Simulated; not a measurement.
# AgCl: biaxial strain +2.00 %, plane normal [001], relaxed out of plane

Start from AgCl in the rock salt structure (space group Fm-3m, No. 225; a = 5.611 Å). Axes: x, y, z lie along the cube axes.

The change: tensile biaxial strain of 2.00 % in the plane normal to [001], as in epitaxy on a mismatched substrate; the out-of-plane cell vector and the atoms relax.

Level of theory: DFT with PBE, PAW potentials and a 420 eV plane-wave cutoff, no spin-orbit coupling. k-mesh 10×10×10 (Γ-centred); smearing 0.05 eV (Fermi–Dirac).

Volume per atom: 22.39 Å³ (base 22.09 Å³)
Space group: I4/mmm (No. 139) (base Fm-3m (No. 225))
Shortest interatomic distance: 2.734 Å (base 2.806 Å)
Energy relative to the base (free energy F): +1.8 meV/atom
Pressure (mean of the normal stresses, compression positive): -3.9 kbar (base 0.0 kbar)
Band gap: 0.82 eV (base 0.92 eV)
Gap character: indirect, N → Γ
Electron mass: 0.25 mₑ out of plane, 0.28 mₑ in plane (at Γ) (base 0.27 mₑ (at Γ))
Out-of-plane strain: -2.56 %
Ratio −ε⊥/ε∥: 1.28
Mean in-plane stress (compression positive): -0.6 GPa

Final structure (turned so that z lies along the plane normal):

```xyz
2
Lattice="4.0473 0.0000 0.0000 0.0000 4.0473 0.0000 2.0236 -2.0236 2.7338" Properties=species:S:1:pos:R:3 pbc="T T T"
Ag     0.0000     0.0000     0.0000
Cl     2.0236     2.0236     0.0000
```

Effective masses come from finite differences of ±0.01 Å⁻¹. Whether these cells are dynamically stable was not tested. k-point labels follow each cell's own Brillouin zone.
